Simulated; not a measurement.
The slab is beta-cristobalite SiO2(100) with geminal silanols, 2x2 cell, lowest Si atoms H-capped and held; cell 10.3 x 10.3 Å; in-plane lattice constant set by hand; about 5 Å thick over the host's atoms, 20 atoms held. The numbers are results of PBE-D3(BJ) (plane waves to 420 eV, PAW), not measurements. Sampling: 1x1x1 k points. The slab states were run without spin polarisation. No spin-orbit coupling. Results hold for this slab, coverage and mesh. No zero-point or entropy terms are included. Each state was relaxed from one prepared geometry.

One HBr a cell is brought to beta-cristobalite SiO2(100) with geminal silanols. Relaxed result near the molecule:

```
atom    x (Å)  y (Å)  z (Å)
------  -----  -----  -----
Si(3)   5.309  5.526  5.714
O(19)   5.704  6.859  4.881
H(47)   6.170  9.735  7.433
O(50)   4.078  5.863  6.757
H(51)   3.131  5.593  6.572
Br(a0)  4.171  8.375  8.497
H(a1)   4.123  7.122  7.642
```

Q: What is the adsorption energy against the free HBr and the slab before, and how much of it is dispersion?

A: -0.53 eV (negative: bound); the D3 term gives -0.21 eV of it. Its closest contacts to the rest of the cell: H(a1)...O(50) 1.54 Å, H(a1)...H(51) 2.11 Å, Br(a0)...H(47) 2.64 Å.

The cristobalite slab is an idealised model of a hydroxylated silica surface, not a relaxed bulk phase.
